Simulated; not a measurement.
Take Ge2Sb2Te5 in the Kooi stacking (layers Te-Sb-Te-Ge-Te-Ge-Te-Sb-Te; space group P-3m1, No. 164; a = 4.293 Å, c = 17.634 Å) as the base. Axes: x lies along a and z along c of the hexagonal cell.

All numbers come from PBE (PAW; 420 eV plane waves; scalar-relativistic without spin-orbit coupling; no dispersion correction, which can matter where layers slide across the weakly bound Te-Te gap).

Base values:

The band gap is 0.53 eV. The smallest direct gap comes out as 0.58 eV.

Perturbation: tensor shear ε_xz = +3.61 % (engineering shear γ = 0.0722), atoms relaxed at fixed cell.

Task: What does the calculation give for the energy relative to the base after the change?

Result: The energy grows by 4.0 meV/atom.

Task: Predict the new band gap.

Result: The band gap hardly moves (0.53 eV against 0.54 eV). The two cells' band edges were sampled along different k-lines, so a shift of a few hundredths of an eV isn't resolved.

Task: What does the calculation give for the stress after the change?

Result: The stress (xx, yy, zz, yz, xz, xy; compression positive) amounts to (0.37, 0.07, 0.79, 0.47, -0.41, -0.19) GPa.

Task: How does this affect the smallest direct gap?

Result: The smallest direct gap shrinks by 0.03 eV (0.58 eV → 0.55 eV).

With Sb and Te present, leaving out spin-orbit coupling can change the band edges. The cells carry an imposed strain or load. No phonon test of stability was made. Under tensor shear ε_xz = +3.61 % atoms moved by over 0.3 Å (layers or molecules slid or turned), so the response is not a plain elastic one.
